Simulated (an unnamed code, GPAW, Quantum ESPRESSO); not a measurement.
## One structure in several programs: ZrGeS (P4/nmm, 6 atoms in the cell)

Self-consistent single point.

```
ZrGeS
1.0
    3.54845     0.00000     0.00000
    0.00000     3.54845     0.00000
    0.00000     0.00000     7.87235
Zr Ge S
2 2 2
Direct
  0.00000   0.50000   0.72519
  0.50000   0.00000   0.27481
  0.50000   0.50000   0.00000
  0.00000   0.00000   0.00000
  0.00000   0.50000   0.37856
  0.50000   0.00000   0.62144
```

Shared settings, as the unnamed code writes them: kpoints.mp_grid.grid = 7 7 3; scf.occupations.method = fermi_dirac; scf.occupations.width = 0.136 eV. Potentials and cutoffs stand in the table.

| code | model | pressure (GPa) | largest force (eV/Å) | cutoff |
|---|---|---|---|---|
| GPAW | PBEsol+U, GPAW PAW datasets PBEsol (made by gpaw-setup) | 9.23 | 0.328 | 550 eV |
| unnamed code | PBEsol+U, PAW files made with PBE | 8.68 | 0.262 | default |
| Quantum ESPRESSO | PBEsol+U, PSlibrary ultrasoft (PBE) pseudopotentials | 9.75 | 0.314 | 55 Ry |

Size of the force on each atom (eV/Å): Sizes of forces hide their directions.

| code | Zr1 | Zr2 | Ge3 | Ge4 | S5 | S6 |
|---|---|---|---|---|---|---|
| GPAW | 0.328 | 0.328 | 0.000 | 0.000 | 0.177 | 0.177 |
| unnamed code | 0.262 | 0.262 | 0.000 | 0.000 | 0.167 | 0.167 |
| Quantum ESPRESSO | 0.314 | 0.314 | 0.000 | 0.000 | 0.189 | 0.189 |

Hubbard term: [{species: Zr, l: d, u_eff: 2.0}] eV.

On the unnamed code's run: spin polarisation is off. The U value is a test value, and with U on an open shell several self-consistent states can exist.

The spread over the programs that give each value: pressure within 1.07 GPa; largest force within 0.066 eV/Å.

The unnamed code's pressure is given at a fixed set of plane waves, as the other plane-wave codes print theirs; with its correction for the finite basis it is 8.71 GPa. The same U acts on different projectors in each program, which moves gaps, moments and pressures.

The starting cell comes from a database of computed structures (which also holds hypothetical and non-ambient phases and stackings), without a prior relaxation at this level. Its lattice was rescaled by a random factor within 2.5 % of one.

Left out of this page: Elk (not drawn, or without a comparable value).

Keys are those of the unnamed code.
